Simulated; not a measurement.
# A computed series for BN: response to strain

Start from BN in the zinc blende structure (space group F-43m, No. 216; a = 3.606 Å).

Strains are applied to the cell and any free atomic positions relax.

Method: PBEsol, scalar-relativistic without spin-orbit coupling.

```tsv
isotropic strain (%)	band gap (eV)
-5.06	4.45
-4	4.42
-1.83	?
0	4.30
```

Q: Fit E_g = E₀ + Dε (ε in %) to the rows shown and predict the withheld row.

A: Least squares on the printed values gives E₀ = 4.30 eV, D = -29.7 meV per % of strain (largest residual 0.00 eV); this predicts 4.35 eV, and the run gives 4.35 eV, in agreement.

No phonon test of stability was made.
